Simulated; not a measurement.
Consider InP in the zinc blende structure (space group F-43m, No. 216; a = 5.878 Å).

Modification: a fraction x = 0.25 of the P sites is given to As, ordered in a cell of 8 atoms (starting symmetry P-43m) and fully relaxed.

The other end (x = 1) is InAs in the zinc blende structure (space group F-43m, No. 216): 28.20 Å³/atom, gap zero.

Levels (PAW): PBEsol (420 eV, no spin-orbit coupling); PBEsol+SOC (420 eV, spin-orbit coupling included).

The geometry is relaxed with PBEsol.

| Item | Result |
|---|---|
| PBEsol width of the top valence band (highest filled band alone, narrowed by zone folding in the 8-atom cell) | 1.31 eV |
| PBEsol pressure | 0.1 kbar |
| PBEsol valence-band top at Γ | 0.00, 0.00, 0.00 eV |

With PBEsol+SOC at the same geometry, the width of the top valence band rises by 0.05 eV (1.31 eV → 1.36 eV); the pressure shrinks by 0.7 kbar (0.1 kbar → -0.6 kbar); the valence-band top at Γ (three highest Kramers pairs, from the VBM) becomes 0.00, 0.00, -0.17 eV (PBEsol: 0.00, 0.00, 0.00 eV); the hole mass (degenerate bands, along [100]) is 0.032, 0.40 mₑ (at Γ). The threefold valence maximum splits by Δso ≈ 0.17 eV.

Single points use the geometry relaxed with PBEsol. Differences between runs with and without spin-orbit coupling are approximate. These are small ordered cells, not random alloys; other orderings at the same x differ. Effective masses come from finite differences of ±0.01 Å⁻¹. Whether these cells are dynamically stable was not tested. The runs without spin-orbit coupling are not spin-polarised. A zero or small gap of InAs and In4AsP3 can be the functional's error rather than a property of the material.
